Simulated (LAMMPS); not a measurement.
System: a symmetric tilt boundary about [001] in Cu (fcc), boundary plane (740) of one grain on (7-40) of the other.

Method: classical force field (static), pair style eam/alloy, file Cu_mishin1.eam.alloy (LAMMPS).

The boundary energy (lowest found) is 0.901 J/m² and the excess volume is 0.28 Å. The Σ is 65 and the rotation about the axis is 59.49 °. The disorientation (full cubic symmetry) is 30.51 ° and the largest excess energy of an atom is 0.33 eV. The lattice constant at 0 K is 3.615 Å. The cost comes out as around 80 core-seconds (rough).

Potential: file Cu_mishin1.eam.alloy of the LAMMPS distribution; its header cites Mishin, Phys Rev B, 63, 224106 (2001).
